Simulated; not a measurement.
Structure of amorphous Si64 (periodic cell):

```
CELL_PARAMETERS angstrom
     10.67037    -0.23693     0.05469
     -0.23693    11.02722     0.30375
      0.05469     0.30375    10.79889
ATOMIC_POSITIONS crystal
  Si 0.96429 0.98135 0.82021
  Si 0.27393 0.22011 0.51100
  Si 0.07790 0.27878 0.59689
  Si 0.17510 0.57098 0.33656
  Si 0.57181 0.17451 0.40212
  Si 0.84515 0.98222 0.30274
  Si 0.16674 0.43388 0.71065
  Si 0.75092 0.73778 0.74646
  Si 0.75371 0.78154 0.40096
  Si 0.60600 0.74104 0.25126
  Si 0.86551 0.66085 0.05967
  Si 0.09641 0.59137 0.82763
  Si 0.26102 0.49530 0.14863
  Si 0.75824 0.97252 0.50230
  Si 0.37488 0.69567 0.64126
  Si 0.58950 0.79974 0.88270
  Si 0.42197 0.37785 0.55443
  Si 0.28846 0.03148 0.90577
  Si 0.50625 0.99644 0.89705
  Si 0.44983 0.41379 0.20899
  Si 0.96422 0.49360 0.35391
  Si 0.04334 0.19705 0.25630
  Si 0.52405 0.10675 0.07501
  Si 0.77149 0.25505 0.71914
  Si 0.18343 0.29965 0.08299
  Si 0.54764 0.45228 0.87173
  Si 0.23542 0.01001 0.54156
  Si 0.99733 0.28291 0.96467
  Si 0.22409 0.84546 0.02905
  Si 0.17427 0.75130 0.69816
  Si 0.03211 0.77687 0.53455
  Si 0.55378 0.32119 0.05104
  Si 0.28095 0.91710 0.22605
  Si 0.73990 0.28822 0.49925
  Si 0.37710 0.23623 0.31908
  Si 0.87989 0.60138 0.85693
  Si 0.44731 0.30495 0.75698
  Si 0.31223 0.12447 0.14043
  Si 0.76453 0.41815 0.85224
  Si 0.25559 0.64040 0.97524
  Si 0.58217 0.14218 0.75104
  Si 0.28069 0.53303 0.53836
  Si 0.10830 0.78316 0.31743
  Si 0.94753 0.29049 0.42487
  Si 0.63234 0.04363 0.25379
  Si 0.62155 0.46181 0.48868
  Si 0.81703 0.49194 0.19249
  Si 0.16962 0.95135 0.75007
  Si 0.56325 0.03637 0.57065
  Si 0.25074 0.27359 0.86005
  Si 0.41370 0.88418 0.52941
  Si 0.61861 0.52960 0.28014
  Si 0.47504 0.88757 0.31949
  Si 0.88485 0.88553 0.64837
  Si 0.70704 0.80150 0.06261
  Si 0.97134 0.18773 0.77295
  Si 0.10270 0.00688 0.35601
  Si 0.02010 0.80819 0.11460
  Si 0.78165 0.32960 0.06145
  Si 0.67663 0.64764 0.57110
  Si 0.88281 0.62496 0.49210
  Si 0.44161 0.63907 0.85052
  Si 0.88083 0.14602 0.11399
  Si 0.87873 0.95054 0.03253
```

These are PBE, scalar-relativistic without spin-orbit coupling (plane waves to 420 eV, PAW) values and carry that method's errors. Neutral PBE cell, which sets geometry, pressure and energy: sampling: a 2×2×2 Γ-centred mesh; Fermi-Dirac width 0.05 eV; no spin polarisation.

Preparation: random packing, a CHGNet melt and quench, and a DFT relaxation. The hot cell started wider than the set density and was brought back towards it in steps. It is the lowest in DFT energy of 2 quenches. It is a model cell: composition and starting density were chosen by hand, and all elements were melted together. No dispersion term was used. Its density started from a set value of 2.35 and ended at 2.35 g/cm³. The quench (nominally 58 K/ps over its main leg) was far faster than any real one, so the model tends to hold more defects than a real film. A cell of this size samples the disorder only roughly. The volume was held where the preparation left it and the shape relaxed.

Question: Give the pressure, the energy against reference phases and the spacing of the highest filled and lowest empty levels.

Answer: 
```json
{
 "Pressure on a 2×2×2 Γ-centred mesh": "1.31 GPa",
 "Largest force and stress component on that mesh (the relaxation ran on one k-point at (1/4, 1/4, 1/4))": "0.24 eV/Å and 1.4 GPa",
 "Energy relative to silicon (lowest mix at this level among the phases computed, not always the ambient ones)": "0.267 eV/atom",
 "Gap on a 2×2×2 Γ-centred mesh (PBE)": "within the smearing (under twice its width)"
}
```

Question: At PBE and the zone centre, how localised are the states just below and above the Fermi level (participation number: the atoms over which a state spreads)?

Answer: The highest filled state is spread over 33.7 atoms' worth, largest on Si57, with weights by element (charge in smoothed Voronoi cells) Si 1.00. The lowest empty state is spread over 23.2 atoms' worth, largest on Si28, with weights by element (charge in smoothed Voronoi cells) Si 1.00.

The levels at the Fermi energy are partly filled. A closed spacing in one fast-quenched cell at PBE doesn't show the material to be a metal.

Bonds are counted up to Si-Si 2.70 Å.

A PBE run started with 1 μB on atoms that lack a bond or may hold spare charge lost its moments; other starts weren't tried.
